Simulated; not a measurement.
Phonon-limited resistivity of CaGe$_{2}$ (R-3m) against temperature in μΩ·cm, PBEsol, DFPT electron-phonon coupling, linearised Boltzmann equation, harmonic crystal at a fixed cell. x, y and z are the axes of this cell:
```yaml
crystal:
  lattice:
    - [1.97434, 1.13989, 5.19707]
    - [-1.97434, 1.13989, 5.19707]
    - [0.00000, -2.27977, 5.19707]
  atoms:
    - { symbol: Ca, position: [0.00000, 0.00000, 0.00000] }
    - { symbol: Ge, position: [0.79778, 0.79778, 0.79778] }
    - { symbol: Ge, position: [0.20222, 0.20222, 0.20222] }
```

```tsv
T	ρ (x, y)	ρ (z)
50 K	2.9	1.57
77 K	7.7	4.2
100 K	…	6.8
150 K	22	…
200 K	32	17.9
250 K	42	23
273 K	46	26
300 K	51	28
350 K	61	33
400 K	70	38
500 K	88	48
```

Fill in the missing entries.


- 100 K, ρ (x, y): 12.3
- 150 K, ρ (z): 12.4

A metal at this level (no band gap). Only scattering by harmonic phonons is included (no impurities, grain boundaries, electron-electron scattering or thermal expansion). Spin-orbit coupling is left out. Values near or above 100 μΩ·cm, or paths under about 2 nm, lie near resistivity saturation, where the Boltzmann equation overshoots. Halving the electron mesh (24x24x24) moves the resistivity by up to 8 %. Smearing 0.20 eV; phonons on a 4x4x4 q mesh, which this run doesn't test and which matters most at low temperature.

Computed structure with no diffraction record at hand here (it may be known, metastable or hypothetical): CaGe2 (R-3m).
